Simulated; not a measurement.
# Pressure series in Mg2Si

The reference is Mg2Si (space group Fm-3m, No. 225; a = 6.3644 Å).

Cell and atoms are relaxed at each pressure.

Levels (PAW, earlier PAW set): PBE (420 eV, no spin-orbit coupling); r2SCAN (500 eV, no spin-orbit coupling).

The base cell above is that of PBE; each level relaxes its own structures.

```csv
case,"volume per atom, PBE","volume per atom, r2SCAN"
pressure −2 GPa,22.36 Å³,22.04 Å³
pressure −1 GPa,21.90 Å³,21.62 Å³
pressure 3 GPa,20.43 Å³,20.26 Å³
pressure 7 GPa,19.34 Å³,___
pressure 15 GPa,17.76 Å³,___
pressure 30 GPa,15.84 Å³,___
pressure 50 GPa,14.23 Å³,14.26 Å³
pressure 75 GPa,12.88 Å³,___
pressure 100 GPa,11.92 Å³,11.98 Å³
```

Q: What belongs in the blanks?

A: 
- pressure 7 GPa, volume per atom, r2SCAN: 19.23 Å³
- pressure 15 GPa, volume per atom, r2SCAN: 17.72 Å³
- pressure 30 GPa, volume per atom, r2SCAN: 15.85 Å³
- pressure 75 GPa, volume per atom, r2SCAN: 12.93 Å³

The two levels differ by at most about 0.32 Å³. They put the cases in the same order.

A case with no gap was solved on a k-mesh chosen for an insulator, which is coarse for it. Load acts through the strain it causes; cell and atoms are relaxed under it. Stability against distortions was not tested. Competing high-pressure phases were not computed. The final runs are not spin-polarised.
